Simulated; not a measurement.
Consider ZnO in the wurtzite structure (space group P6_3mc, No. 186; a = 3.280 Å, c = 5.294 Å). Axes: x lies along a and z along c of the hexagonal cell.

The values are results of PBE, no SOC, earlier PAW set, not measurements.

Free-standing slabs (4 atom(s) a layer) normal to the y axis with 15 Å of vacuum; in-plane cell held at bulk.

One change was made to it. Results:

```tsv
quantity	base	after
valence-band top at Γ (three highest levels, from the VBM)	0.00, 0.00, -0.08 eV	0.00, 0.00, -1.43 eV
band gap	0.74 eV	1.77 eV
gap character	–	direct at Γ
```

Question: Which of these changes matches the shifts?
A. 4 layers
B. 3 layers
C. 1 layer

Answer: C, 1 layer. For comparison, the band gap in the other runs: 4 layers gives 0.91 eV; 3 layers gives 1.04 eV.

No phonon test of stability was made. Labels are those of the standard path for the cell's own space group.
